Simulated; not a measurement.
Consider Ti in the hcp (Mg type) structure (space group P6_3/mmc, No. 194).

```
Ti
1.0
    2.93885     0.00000     0.00000
   -1.46943     2.54512     0.00000
    0.00000     0.00000     4.64996
Ti
2
Cartesian
  0.00000   1.69675   3.48747
  1.46943   0.84837   1.16249
```

The other end (x = 1) is Hf in the hcp (Mg type) structure (space group P6_3/mmc, No. 194): 22.53 Å³/atom, gap zero.

Computed with an electronic-structure code, PBE, PAW, cutoff 420 eV, no spin-orbit coupling, earlier PAW set.

For the base:

| Quantity | Result |
|---|---|
| Shortest interatomic distance | 2.878 Å |

The change: a fraction x = 0.5 of the Ti sites is given to Hf, ordered in a cell of 8 atoms (starting symmetry P2_1/m) and fully relaxed.

Starting cell:

```xyz
8
Lattice="0.0000 0.0000 -4.8687 -4.6157 -2.6649 0.0000 -3.0771 5.3297 0.0000" Properties=species:S:1:pos:R:3 pbc="T T T"
Ti    -4.6157    -0.8883    -1.2172
Ti    -4.6157     4.4414    -1.2172
Hf    -6.1542     1.7766    -1.2172
Hf    -3.0771     1.7766    -1.2172
Ti    -6.1542     3.5532    -3.6516
Ti    -3.0771     3.5532    -3.6516
Hf    -4.6157     0.8883    -3.6516
Hf    -1.5386     0.8883    -3.6516
```

**Question.** How does this affect the mixing energy?

**Answer.** The mixing energy comes out as +0.03 eV/atom (to 0.01 eV only: unlike meshes or grids).

**Question.** What does the calculation give for the shortest interatomic distance after the change?

**Answer.** The shortest interatomic distance rises by 0.058 Å, from 2.878 Å to 2.936 Å.

Each cell is one ordered arrangement of few atoms, which overstates ordering effects compared with a random alloy. Stability against distortions was not tested. The final runs are not spin-polarised.
